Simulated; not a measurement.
Amorphous alumina (Al24O36), 60 atoms at 3.11 g/cm³, one PBE-relaxed geometry, zone centre. Methods: PBE, scalar-relativistic without spin-orbit coupling; r2SCAN, scalar-relativistic without spin-orbit coupling; HSE06, scalar-relativistic without spin-orbit coupling; PBE0, scalar-relativistic without spin-orbit coupling. Plane waves to 420 eV (r2SCAN 500 eV); exact exchange is cut at the cell's faces. At PBE the levels at the filled edge of the gap are localised (band-tail or defect states), and the nearest spread-out levels lie 3.8 eV apart at the zone centre. All rungs ran without spin polarisation.

The cell was made by melting and quenching with the CHGNet potential and then relaxed with DFT. O atoms were pushed apart under 1.9 Å during the dynamics, to hinder bonds among them. The hot cell started wider than the set density and was brought back towards it in steps. It is the lowest in DFT energy of 2 quenches. It is a model cell: composition and starting density were chosen by hand, and all elements were melted together. No dispersion term was used. A short ab initio anneal came between quench and relaxation. Its density started from a set value of 2.97 and ended at 3.11 g/cm³. The simulated quench (nominally 280 K/ps over its main leg) is rapid and tends to freeze in more defects than a deposited or slowly cooled glass has. One small periodic cell is one sample of the glass; other quenches scatter about these values. The volume was free in the relaxation, at fixed shape. Stress components on the final sampling reach 1.7 GPa.

The relaxation ran on the zone centre alone. At PBE the level gap is 3.45 eV on a 2×2×2 Γ-centred mesh, and the spacing at the zone centre alone 3.44 eV.

**Question.** What zone-centre spacing does r2SCAN give, roughly?

**Answer.** 4.11 eV (+0.66 eV against PBE).

**Question.** What zone-centre spacing does HSE06 give, roughly?

**Answer.** 5.16 eV (+1.71 eV against PBE).

**Question.** What zone-centre spacing does PBE0 give, roughly?

**Answer.** 5.91 eV (+2.47 eV against PBE).

The highest filled and the lowest empty state spread over these numbers of atoms (participation numbers): PBE: 5.5 and 53.7; r2SCAN: 5.5 and 53.3; HSE06: 5.5 and 53.3; PBE0: 5.6 and 53.3.
